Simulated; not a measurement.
The reference is KNbO3 (space group P4mm, No. 99; a = 3.9920 Å, c = 4.2285 Å).

(Cell as relaxed with PBE.)

Levels (PAW, earlier PAW set): PBE (420 eV, no spin-orbit coupling); r2SCAN (500 eV, no spin-orbit coupling).

Each level relaxes its own structure.

```
base                      PBE    r2SCAN
-------------------  --------  --------
volume per atom      13.48 Å³  12.99 Å³
lattice parameter a   3.992 Å   3.975 Å
band gap              1.60 eV   2.01 eV
```

Now apply this change: hydrostatic tension (pressure −1 GPa).

```csv
quantity,PBE,r2SCAN
band gap,1.67 eV,…
shift of the gap caused by the change,+0.07 eV,…
smallest direct gap,2.65 eV,…
volume per atom,16.13 Å³,…
```

Q: Predict the r2SCAN column.

A: 
- band gap, r2SCAN: 2.00 eV
- shift of the gap caused by the change, r2SCAN: -0.01 eV
- smallest direct gap, r2SCAN: 2.91 eV
- volume per atom, r2SCAN: 13.11 Å³

PBE's band gap lies 0.336 eV below r2SCAN's; PBE's shift of the gap caused by the change lies 0.072 eV above r2SCAN's; PBE's smallest direct gap lies 0.26 eV below r2SCAN's; PBE's volume per atom lies 3.02 Å³ above r2SCAN's (23.0 %). The two levels end in clearly different cell shapes (a soft spacing or a collapse), which may drive these differences. Neither level is exact; r2SCAN is the comparison here, not a measurement.

Load acts through the strain it causes; cell and atoms are relaxed under it. Stability against distortions was not tested. This is not the structure that KNbO3 has at room temperature and ambient pressure.
